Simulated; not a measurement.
# HgSe under a change: tensor shear ε_xy = +1.71 %

Consider HgSe in the zinc blende structure (space group F-43m, No. 216; a = 6.2600 Å). Axes: x, y, z lie along the cube axes.

Modification: tensor shear ε_xy = +1.71 % (engineering shear γ = 0.0342); the atoms relax in the strained cell.

The values are results of PBE/PAW, no spin-orbit coupling, not measurements. k-mesh 13×13×13 (Γ-centred); smearing 0.05 eV (Fermi–Dirac).

```csv
quantity,base,changed,shift
volume per atom,30.66 Å³,30.66 Å³,-0.009 Å³
shortest interatomic distance,2.711 Å,2.707 Å,-0.004 Å
energy relative to the base (free energy F),0 meV/atom,+2.4 meV/atom,+2.4 meV/atom
"pressure (mean of the normal stresses, compression positive)",0.0 GPa,0.0 GPa,0.0 GPa
band gap,zero,zero,–
"stress (xx, yy, zz, yz, xz, xy; compression positive) (rough)",–,"(0.0, 0.0, 0.0, 0.0, 0.0, -0.7) GPa",–
```

Final structure:

```yaml
crystal:
  lattice:
    - [0.05352, 3.12999, 3.12999]
    - [3.12999, 0.05352, 3.12999]
    - [3.18352, 3.18352, 0.00000]
  atoms:
    - { symbol: Hg, position: [0.99631, 0.99631, 0.00369] }
    - { symbol: Se, position: [0.75369, 0.75369, 0.74631] }
```

Without a gap, meshes like the base's 13×13×13 leave anisotropic stresses uncertain by several tenths of a GPa, and small strain energies with them. Spin-orbit coupling, missing from the scalar runs, can matter with Hg. Stability against distortions was not tested. The final runs are not spin-polarised. A zero or small gap of HgSe can be the functional's error rather than a property of the material.
